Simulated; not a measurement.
Take Ga₂S₃ (space group P-3m1, No. 164) as the base.

```
CELL_PARAMETERS angstrom
      3.53716     0.00000     0.00000
     -1.76858     3.06327     0.00000
      0.00000     0.00000     9.22644
ATOMIC_POSITIONS crystal
  Ga 0.33333 0.66667 0.18451
  Ga 0.66667 0.33333 0.81549
  S  0.00000 0.00000 0.00000
  S  0.33333 0.66667 0.69297
  S  0.66667 0.33333 0.30703
```

Cartesian axes are those of the cell as printed.

All numbers come from r2SCAN (PAW; 500 eV plane waves; without spin-orbit coupling).

One change was made to it. Results:

```json
[
 {"quantity": "space group", "base": "P-3m1 (No. 164)", "after": "C2/m (No. 12)"},
 {"quantity": "gap character", "base": "indirect, between K and Γ → M", "after": "indirect, k = (0, 0.182, -1/2) in the run's primitive reciprocal basis → V₂"},
 {"quantity": "pressure", "base": "0.00 GPa", "after": "0.55 GPa"},
 {"quantity": "energy relative to the base (free energy F)", "base": "0 meV/atom", "after": "+0.5 meV/atom"}
]
```

### Question
What was done to the base?
A) biaxial strain −1.46 %, plane normal [001]
B) tensor shear ε_yz = +0.63 %
C) biaxial strain +4.08 %, plane normal [001]
D) uniaxial strain ε_xx = −0.77 %
E) isotropic strain −0.92 %

### Answer
D, uniaxial strain ε_xx = −0.77 %. For comparison, the gap character in the other runs: biaxial strain +4.08 %, plane normal [001] gives indirect, Γ → M; tensor shear ε_yz = +0.63 % gives indirect, Γ–C (47 % along) → Y₂; isotropic strain −0.92 % gives indirect, A–L (31 % along) → M; biaxial strain −1.46 %, plane normal [001] gives indirect, A–L (31 % along) → M.

No symmetry-breaking start was tried, so stability is untested. Ga2S3 in this structure type is a model phase that may not exist. k-point labels follow each cell's own Brillouin zone.
